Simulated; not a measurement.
**CdSe (wurtzite type) under epitaxial strain on (10-10)**

In-plane vectors held, the normal and the atoms relaxed at PBE; strains carry about 0.1 % of mesh error. Materials are held in the type named, stable or not.

Levels used, each named beside its values: PBE (plane waves to 420 eV, PAW); HSE06 with spin-orbit coupling (plane waves to 420 eV, PAW). Geometries and values that name no level are of the first. Values not marked SOC have no spin–orbit coupling; PBE gaps are too small against experiment. HSE06 ran on meshes of its own (4×3×2, 4×2×3); its edges and gaps are taken over the mesh and over extra points off it, mostly where PBE has its edges.

| in-plane lattice of | strain a1 (%) | strain a2 (%) | strain along the normal (%) | PBE gap (eV) | HSE06 gap (eV) | HSE06+SOC gap (eV) |
|---|---|---|---|---|---|---|
| ZnSe | -7.65 | -7.10 | +8.19 | 0.35 | – | 1.19 |
| CdS | -4.26 | -4.55 | +4.75 | 0.50 | – | – |
| InP | -4.00 | -3.53 | +4.07 | 0.50 | – | 1.32 |
| MgTe | +5.14 | +4.82 | -4.85 | 0.21 | – | 1.00 |
| CdTe | +6.66 | +7.14 | -6.32 | 0.10 | – | – |
